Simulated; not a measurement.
# The (100) surface of rock-salt TiN, Mo on all Ti sites of the top plane (bottom of the slab: a bare face, its two planes held)

Calculation: PBE (plane waves to 420 eV, PAW).

Set-up: 12 atoms, 10.6 Å thick at the start with caps and adatoms (thin: gaps and levels are the slab's own); mesh 12x12x1; 0.1 eV smearing; dipole correction on; 4 atoms held, the rest relaxed; symmetry of the start imposed; no spin, no spin-orbit, no U. In PBE it is, or lies within 0.01 eV a 1x1 cell of, the lowest of the 2 structures of its composition computed so far; subsurface sites and larger cells were not tried.

| Property | Value |
|---|---|
| work function of the top face | 3.58 eV |
| energy released by relaxation | 0.35 eV |
| cost | roughly 3 core-minutes |
